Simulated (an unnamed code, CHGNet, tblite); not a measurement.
**Ladder of methods for the lattice parameter c of tetragonal perovskite PbTiO3**

Reference value: 4.155 Å (measured, 0 K, extrapolated to 0 K; as tabulated in Zhang et al. (2017), arXiv:1702.04817).

```csv
level (code),value (Å)
GFN1-xTB (tblite),4.102
CHGNet-r²SCAN,4.252
LDA (unnamed code),[?]
PBEsol+SOC (unnamed code),4.326
PBE-D4 (unnamed code),4.496
r²SCAN (unnamed code),[?]
HSE06 (unnamed code),4.684
```

Problem. Some entries are withheld; supply them.

Solution. 
- LDA (unnamed code), value (Å): 4.055
- r²SCAN (unnamed code), value (Å): 4.484

Differences against the reference: GFN1-xTB -1.28 %, CHGNet-r²SCAN +2.33 %, LDA -2.41 %, PBEsol+SOC +4.12 %, PBE-D4 +8.21 %, r²SCAN +7.92 %, HSE06 +12.7 %.

Once the reference is moved by up to 0.50 % (a margin picked here for doubts on the reference and the settings, and for temperature and zero-point motion) and values within 0.17 % count as equal, the nearest can be GFN1-xTB (-1.28 %) or CHGNet-r²SCAN (+2.33 %). Farthest off among them: HSE06 (+12.7 %).

The reference isn't brought to a static lattice, while the calculations are for one, so the differences are not the levels' errors alone.  Density-functional levels without +SOC have no spin–orbit coupling. GFN1-xTB: the method was fitted mainly to molecules. GFN1-xTB: the run uses a supercell at the zone centre in place of a k mesh. Cutoffs and k meshes differ between the levels. The unnamed code's density-functional and Hartree–Fock values are scalar-relativistic unless marked +SOC, with PAW data made under PBE.

Machine-learned potentials (CHGNet-r²SCAN) are trained on DFT data: a solid inside that data is no test of them.

Differences are worked out from the printed values.
